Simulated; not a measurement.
# Nearest-neighbour hop of Be vacancy in Be2C (Fm-3m), charge state -2

Defect migration in Be2C (Fm-3m): Be vacancy, charge state -2. All values below come from PBE, PAW (plane waves to 420 eV).

96-site cell at the relaxed PBE lattice, a 2×2×2 k-point mesh shifted by half a step, smearing 0.01 eV, spin-restricted, no finite-size correction. No zero-point or tunnelling terms. The charge state is imposed; whether it is stable for some Fermi level was not computed. Forms of the defect that were not tried may lie lower.

| Route | Start site over the lowest site run (eV) | Hop (Å) | Forward barrier (eV) | Backward barrier (eV) | Neighbours at the start | Neighbours at the saddle | Saddle order |
|---|---|---|---|---|---|---|---|
| one Be atom jumps into the vacancy from a nearby Be site | 0.00 | 1.83 | 0.65 | 0.65 | 4 Be at 2.16, Be at 2.33; 2 C at 1.82, 2 C at 1.98 Å | 2 C at 1.66 Å | not checked, on a symmetry element |

Paths come from nudged elastic bands with a climbing image.  A band can be held on a symmetry element, so unchecked saddle points there may be too high.
